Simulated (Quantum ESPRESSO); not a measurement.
Worked example: self-consistent single point of BN (R3m, 2 atoms in the cell) in Quantum ESPRESSO.

Method: PBE, SSSP 1.1.2 efficiency (PBE) pseudopotentials (plane waves; Quantum ESPRESSO).

```
CELL_PARAMETERS angstrom
      0.00000     1.79846     1.79846
      1.79846     0.00000     1.79846
      1.79846     1.79846     0.00000
ATOMIC_POSITIONS crystal
  B  0.00803 0.00803 0.00803
  N  0.25000 0.25000 0.25000
```

Reference input (self-consistent single point, DFT, PBE, plane waves, SSSP 1.1.2 efficiency (PBE) pseudopotentials): ecutwfc = 45 Ry; ecutrho = 360 Ry; occupations = smearing; smearing = fermi-dirac; degauss = 0.00147 Ry; potentials = {B: b_pbe_v1.4.uspp.F.UPF, N: N.pbe-n-radius_5.UPF}; K_POINTS = automatic 12 12 12 0 0 0; conv_thr = 1e-09 Ry; mixing_beta = 0.7. This run's input differs from it in these lines:

```diff
@@ -19,3 +19,3 @@
 &ELECTRONS
-   conv_thr = 1.0d-9,
+   conv_thr = 7.3e-04,
    mixing_beta = 0.7,
```

Output (repeated stretches shortened):

```
     Self-consistent Calculation

     iteration #  1     ecut=    45.00 Ry     beta= 0.70

     total energy              =     -26.69673664 Ry
     estimated scf accuracy    <       0.21559405 Ry

     iteration #  2     ecut=    45.00 Ry     beta= 0.70

     total energy              =     -26.74153544 Ry
     estimated scf accuracy    <       0.07549335 Ry

     iteration #  3     ecut=    45.00 Ry     beta= 0.70

     total energy              =     -26.75737731 Ry
     estimated scf accuracy    <       0.00124328 Ry

     iteration #  4     ecut=    45.00 Ry     beta= 0.70
     End of self-consistent calculation

     Number of k-points >= 100: set verbosity='high' to print the bands.

     the Fermi energy is    15.3437 ev

!    total energy              =     -26.75765375 Ry
     estimated scf accuracy    <       0.00005356 Ry
     smearing contrib. (-TS)   =      -0.00000000 Ry
     internal energy E=F+TS    =     -26.75765375 Ry

     convergence has been achieved in   4 iterations

     Forces acting on atoms (cartesian axes, Ry/au):

     atom    1 type  1   force =    -0.03109332   -0.03109332   -0.03109332
     atom    2 type  2   force =     0.03109332    0.03109332    0.03109332

     Total force =     0.076163     Total SCF correction =     0.000227

          total   stress  (Ry/bohr**3)                   (kbar)     P=       95.42
   0.00064865   0.00009851   0.00009851           95.42       14.49       14.49
   0.00009851   0.00064865   0.00009851           14.49       95.42       14.49
   0.00009851   0.00009851   0.00064865           14.49       14.49       95.42

   JOB DONE.
```

The run converged in 4 iterations. Against the reference run the free energy is nearly the same (within 1 meV/atom), the pressure goes from 8.66 to 9.54 GPa, the largest force hardly changes (1.389 to 1.385 eV/Å) and the gap on the mesh goes from 4.216 to 4.229 eV.

The starting cell has typed, rounded lattice constants, without a prior relaxation at this level. Its lattice was rescaled by up to half a per cent. One atom was moved a little off its site on purpose. With a pressure of about 10 GPa the cell is away from its equilibrium volume at this level. Forces in this geometry exceed 1 eV/Å.
